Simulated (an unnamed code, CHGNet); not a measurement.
LaCl₃ (P6₃/m, No. 176; structure not from a measured cell): lattice constant a by level of theory

No measured value is used here.

```csv
level (code),value (Å)
CHGNet-r²SCAN (CHGNet),(withheld)
LDA (unnamed code),(withheld)
PBE (unnamed code),7.606
PBE-D3(BJ) (unnamed code),7.445
PBE-D4 (unnamed code),7.460
r²SCAN-D4 (unnamed code),7.490
r²SCAN+rVV10 (unnamed code),7.462
```

Question: Some entries are withheld; supply them.

Answer: 
- CHGNet-r²SCAN (CHGNet), value (Å): 7.527
- LDA (unnamed code), value (Å): 7.314

CHGNet-r²SCAN, LDA, PBE, PBE-D3(BJ), PBE-D4, r²SCAN-D4, r²SCAN+rVV10: the relaxation could not lower the start's symmetry, so the cell can be a saddle point above a distorted one. The unnamed code's density-functional and Hartree–Fock values are scalar-relativistic unless marked +SOC, with PAW data made under PBE.

Machine-learned potentials (CHGNet-r²SCAN) are trained on DFT data, which may include these solids.
